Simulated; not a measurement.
**One structure in several materials: (100) film, 7 layers, bare**

Calculation: PBE (plane waves to 420 eV, PAW).

Model cells with vacuum, each cut from its own PBE crystal and relaxed in the symmetry of the start; in-plane lattice held, smallest surface cell. Spin was allowed only where a name says so.

No spin-orbit coupling.

```csv
material,gap (eV)
LiF (rock salt),6.83
CaO (rock salt),2.96
AgCl (rock salt),?
PbTe (rock salt),?
```

Question: Fill in the missing entries.

Answer: 
- AgCl (rock salt), gap (eV): 0.99
- PbTe (rock salt), gap (eV): 0.89
